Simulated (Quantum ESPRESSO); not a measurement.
Quantum ESPRESSO run on TiPbO₃ (P4mm, 5 atoms in the cell): self-consistent single point.

Method: PBE, PseudoDojo standard norm-conserving (PBE) pseudopotentials (plane waves; Quantum ESPRESSO 7.5).

The change in words: lattice scaled by 0.98. Reference geometry:
```
TiPbO3
1.0
    3.81981     0.00000     0.00000
    0.00000     3.81981     0.00000
    0.00000     0.00000     4.21989
Ti Pb O
1 1 3
Direct
  0.50000   0.50000   0.58251
  0.00000   0.00000   0.12359
  0.00000   0.50000   0.49416
  0.50000   0.00000   0.49416
  0.50000   0.50000   0.99578
```

Reference input (self-consistent single point, DFT, PBE, plane waves, PseudoDojo standard norm-conserving (PBE) pseudopotentials): ecutwfc = 85 Ry; occupations = fixed; potentials = {Ti: Ti.upf, Pb: Pb.upf, O: O.upf}; K_POINTS = automatic 7 7 6 0 0 0; nbnd = 26; conv_thr = 1e-10 Ry. This run's input differs from it in these lines:

```diff
@@ -10,4 +10,4 @@
  ibrav = 6
- A = 3.8198050000
- C = 4.2198870000
+ A = 3.7434090000
+ C = 4.1354890000
  nat = 5
```

The program printed (abridged):

```
     Self-consistent Calculation

     iteration #  1     ecut=    85.00 Ry     beta= 0.70

     total energy              =    -357.07368854 Ry
     estimated scf accuracy    <       1.83204756 Ry

     iteration #  2     ecut=    85.00 Ry     beta= 0.70

     total energy              =    -355.12985095 Ry
     estimated scf accuracy    <      16.38396892 Ry

     iteration #  3     ecut=    85.00 Ry     beta= 0.70

     total energy              =    -358.02003045 Ry
     estimated scf accuracy    <       0.52250370 Ry

   [... 9 blocks of this kind left out ...]

     iteration # 13     ecut=    85.00 Ry     beta= 0.70

     total energy              =    -358.03625633 Ry
     estimated scf accuracy    <          1.2E-09 Ry

     iteration # 14     ecut=    85.00 Ry     beta= 0.70
     End of self-consistent calculation

     highest occupied, lowest unoccupied level (ev):    12.1997   14.0142

!    total energy              =    -358.03625633 Ry
     estimated scf accuracy    <          5.3E-11 Ry

     convergence has been achieved in  14 iterations

     Forces acting on atoms (cartesian axes, Ry/au):

     atom    1 type  1   force =     0.00000000    0.00000000   -0.03155657
     atom    2 type  2   force =     0.00000000    0.00000000   -0.03630269
     atom    3 type  3   force =     0.00000000    0.00000000    0.00025252
     atom    4 type  3   force =     0.00000000    0.00000000    0.00025252
     atom    5 type  3   force =     0.00000000    0.00000000    0.06735422

     Total force =     0.082767     Total SCF correction =     0.000032

          total   stress  (Ry/bohr**3)                   (kbar)     P=      260.67
   0.00179777   0.00000000   0.00000000          264.46        0.00        0.00
   0.00000000   0.00179777   0.00000000            0.00      264.46        0.00
   0.00000000   0.00000000   0.00172048            0.00        0.00      253.09

   JOB DONE.
```

The run converged in 14 iterations. Against the reference run the free energy rises by 84.2 meV/atom, the pressure goes from 11.85 to 26.07 GPa, the largest force goes from 0.603 to 1.732 eV/Å and the gap on the mesh goes from 1.898 to 1.814 eV.

The starting cell comes from a database of computed structures (which also holds hypothetical and non-ambient phases and stackings), without a prior relaxation at this level. Its lattice was rescaled by a random factor within 2.5 % of one. For this run, on top of that: lattice scaled by 0.98. Spin-orbit coupling is off. With a pressure of about 26 GPa the cell is away from its equilibrium volume at this level. Forces in this geometry exceed 1 eV/Å.

Cost on one core of a shared machine: roughly 2 min.
